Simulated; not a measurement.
This concerns the strain energy of Si, cell A over cell B. The value is E(A) − E(B), in meV per atom.

A: Si (Imma), 4 atoms in the cell, strained: lattice held at the given values; this is a structure built by hand that this text hasn't matched to a measured one, k-point mesh 6×8×7 on the run's own vectors.
```
CELL_PARAMETERS angstrom
      4.98450     0.00000     0.00000
      0.00000     3.52457     0.00000
      0.00000     0.00000     4.18430
ATOMIC_POSITIONS crystal
  Si 0.98113 0.00000 0.00000
  Si 0.26887 0.50000 0.00000
  Si 0.48113 0.50000 0.50000
  Si 0.76887 0.00000 0.50000
```

B: Si (diamond, Fd-3m), 2 atoms in the cell, k-point mesh 10×10×10 on the run's own vectors.
```yaml
crystal:
  lattice:
    - [0.00000, 2.73499, 2.73499]
    - [2.73499, 0.00000, 2.73499]
    - [2.73499, 2.73499, 0.00000]
  atoms:
    - { symbol: Si, position: [0.75000, 0.75000, 0.75000] }
    - { symbol: Si, position: [0.50000, 0.50000, 0.50000] }
```

Plane-wave PAW calculations with the program, its default PAW set, cutoff 420 eV, 500 eV for r2SCAN. The structures are at rest with PBE, within the held lattices; other levels are single points on them. Neutral cells; Fermi-Dirac smearing of at most 0.05 eV in the solids, energies taken to zero width. The lattices are those relaxed with PBE or held as stated, so at other levels the solids can be strained, which adds to the spread. A dispersion term (D3(BJ), or D4 for r2SCAN) was computed beside these levels and is taken off wherever the name lacks it. Nuclei at rest; no vibrational terms. No phonons were computed, so the higher form may be unstable once its symmetry is let go.

Q: Estimate the value that PBE returns for this input.

A: 189 meV/atom for A less B, so Si (diamond, Fd-3m) (B) lies lower.

Q: What do the other levels give, and how wide is the spread?

A: 
```csv
Functional,value (meV/atom),less PBE
r2SCAN,194,5
```

The levels shown span 5 meV/atom, from PBE (189) to r2SCAN (194).
